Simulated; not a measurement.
Consider the following.

```
CELL_PARAMETERS angstrom
      4.24325     0.00000     0.00000
      2.12162     3.67476     0.00000
      0.00000     0.00000    30.59068
ATOMIC_POSITIONS crystal
  F  0.66667 0.16667 0.25199
  Pb 0.33333 0.83333 0.27485
  F  0.00000 0.50000 0.30489
  F  0.33333 0.83333 0.35598
  Pb 0.00000 0.50000 0.38632
  F  0.66667 0.16667 0.41422
  F  0.00000 0.50000 0.47213
  Pb 0.66667 0.16667 0.50000
  F  0.33333 0.83333 0.52787
  F  0.66667 0.16667 0.58578
  Pb 0.33333 0.83333 0.61368
  F  0.00000 0.50000 0.64402
  F  0.33333 0.83333 0.69511
  Pb 0.00000 0.50000 0.72515
  F  0.66667 0.16667 0.74801
```

No spin polarisation.

Method: PBE/PAW, no SOC, earlier PAW set. Γ-centred 9×9×1 mesh, Fermi–Dirac width 0.05 eV. The cell is a slab with vacuum along z.

### Question
What is the computed band gap?

### Answer
4.23 eV.

### Question
Estimate the gap character.

### Answer
Indirect, K → M.

### Question
Predict the smallest direct gap.

### Answer
4.31 eV.

With Pb present, leaving out spin-orbit coupling can change the band edges. No phonon test of stability was made. The cell was made from PbF₂ in the fluorite structure (space group Fm-3m, No. 225) by this change: a free-standing slab of 5 layers (15 atoms, 3 a layer) is cut normal to [111], with 15 Å of vacuum and the in-plane cell held at bulk.
